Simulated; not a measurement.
A 48-atom cell of Si on the P site in phosphorene, charge 0, off equilibrium (a step of a relaxation). All values below come from PBE, PAW (plane waves to 420 eV). 2×2×1 shifted k-points, spin-polarised from a moment of 1 μB. The relaxation began from host sites, with small random moves.

```
48
Lattice="13.210 0.000 0.000 0.000 13.890 0.000 0.000 0.000 20.000" Properties=species:S:1:pos:R:3 pbc="T T T"
Si     0.035     0.374    11.024
P      1.656     1.855    11.019
P      1.669     2.727     8.888
P      0.007     4.212     8.948
P      0.000     5.034    11.051
P      1.650     6.540    11.050
P      1.659     7.354     8.947
P      0.008     8.851     8.945
P      0.007     9.669    11.058
P      1.684    11.136    11.096
P      1.624    11.951     8.907
P     -0.009    13.536     8.934
P      3.351     0.411    11.089
P      4.950     1.903    11.046
P      4.954     2.719     8.949
P      3.303     4.226     8.950
P      3.295     5.038    11.054
P      4.955     6.540    11.059
P      4.953     7.349     8.949
P      3.303     8.857     8.945
P      3.303     9.670    11.063
P      4.945    11.162    11.057
P      4.952    11.995     8.941
P      3.298    13.480     8.938
P      6.601     0.406    11.049
P      8.265     1.901    11.056
P      8.254     2.723     8.953
P      6.600     4.223     8.950
P      6.599     5.036    11.053
P      8.250     6.538    11.059
P      8.254     7.349     8.943
P      6.601     8.856     8.946
P      6.606     9.681    11.053
P      8.251    11.163    11.047
P      8.252    11.986     8.938
P      6.602    13.484     8.940
P      9.888     0.452    11.014
P     11.563     1.845    11.037
P     11.587     2.684     8.975
P      9.912     4.224     8.942
P      9.915     5.041    11.057
P     11.564     6.533    11.047
P     11.562     7.351     8.950
P      9.907     8.842     8.939
P      9.913     9.667    11.051
P     11.560    11.171    11.114
P     11.596    12.015     8.907
P      9.903    13.473     8.939
```

**Question.** Which atoms (counted from 1) feel the largest forces, and how much energy is released by the end of this relaxation?

**Answer.** 
```csv
atom,Fx,Fy,Fz,size (eV/Å)
P12,0.35,-1.19,-0.34,1.28
P2,0.88,0.59,0.26,1.09
P10,-0.56,0.45,-0.68,0.99
P46,0.21,0.05,-0.85,0.87
P38,-0.34,0.47,0.64,0.87
P11,0.27,0.56,0.36,0.72
```
Relaxation lowers the energy by 0.42 eV.
